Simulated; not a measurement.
Results of r²SCAN+rVV10 (plane waves, PAW) for antifluorite Na2O.

Run with plane-wave cutoff 560 eV, 10×10×10 k mesh, Fermi–Dirac smearing 0.01 eV, scalar-relativistic PAW data made under PBE.

The direct gap at Γ against volume; x = 100 ln(V/13.697 Å³). One gap is withheld.

```tsv
V (Å³/atom)	x	gap (eV)
12.875	-6.19	2.882
13.149	-4.08	2.789
13.423	-2.02	2.700
13.697	0.00	2.615
13.971	1.98	2.535
14.245	3.92	2.457
14.519	5.83	?
```

Question: Fit a straight line to the rows shown, give the volume deformation potential and predict the withheld gap.

Answer: Means of the 6 rows: x̄ = -1.065, ȳ = 2.6630 eV. Σ(x − x̄)(y − ȳ) = -3.0054 and Σ(x − x̄)² = 71.524, so the slope is -0.0420 eV per unit of x, and dE_g/d ln V = -4.2 eV. At x = 5.83: 2.6630 + (-0.0420) × (5.83 − (-1.065)) = 2.373 eV. The run gives 2.382 eV, 0.009 eV above the line, as the curve bends the same way over all rows.
